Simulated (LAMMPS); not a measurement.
An MD run on Ge (diamond structure), 4096 atoms, at 100 K and 0 GPa, heated as the crystal.

All values are model results, not measurements: classical MD, pair style tersoff, file SiCGe.tersoff (SiCGe.tersoff-Si(D)-Ge) (LAMMPS).

```
frequency (THz)  spectral density (1/THz)
---------------  ------------------------
0.2740                             0.0001
0.4940                             0.0009
0.7130                             0.0035
0.9330                             0.0061
1.152                              0.0067
1.371                              0.0103
1.591                              0.0179
1.810                              0.0203
2.030                              0.0252
2.249                              0.0409
2.469                              0.0503
2.688                              0.0578
2.908                              0.0806
3.127                              0.1080
3.346                              0.1320
3.566                              0.1466
3.785                              0.1478
4.005                              0.1487
4.224                              0.1504
4.444                              0.1479
4.663                              0.1338
4.883                              0.1099
5.102                              0.1025
5.322                              0.0985
5.541                              0.0730
5.761                              0.0559
5.980                              0.0614
6.199                              0.0760
6.419                              0.0970
6.638                              0.1025
6.858                              0.0875
7.077                              0.0868
7.296                              0.0969
7.516                              0.0894
7.736                              0.0754
7.955                              0.0705
8.174                              0.0733
8.394                              0.1094
8.613                              0.2199
8.833                              0.3660
9.052                              0.4191
9.271                              0.3289
9.491                              0.1923
9.710                              0.0904
9.930                              0.0287
10.15                              0.0033
10.37                              0.0002
10.59                              0.0004
10.81                              0.0002
```

Read from the full data:
- state found: crystal; no diffusion seen in 30 ps
- mean frequency of the velocity spectrum: 6.6 THz
